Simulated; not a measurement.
A (0001) superlattice of 5 layers of ZnO and 11 of CdO (both in the wurtzite type), in-plane lattice that of ZnO; the cell holds Zn5O16Cd11 (CdO held in this type, which need not be the stable form). The layers are 13.2 Å (ZnO) and 35.6 Å (CdO) thick, and the averaged potential energy of an electron has a slope of +9.1 MV/cm × e in ZnO.

All values below come from PBE (plane waves to 420 eV, PAW). Spin–orbit coupling is left out. Its k-point mesh 12×12×1, Fermi–Dirac width 0.01 eV.

Question: What slope does periodicity ask of CdO, and what drop builds up across ZnO?

Answer: The potential must return over a period, so the slope in CdO is −(+9.1) × 13.2 / 35.6 = -3.4 MV/cm × e if the steps at the two interfaces cancel; the supercell shows -1.6. CdO strained to ZnO has no gap in PBE, so free charge can screen the field and bend the potential, and one slope need not describe the whole layer. The drop across ZnO is 1.21 eV.
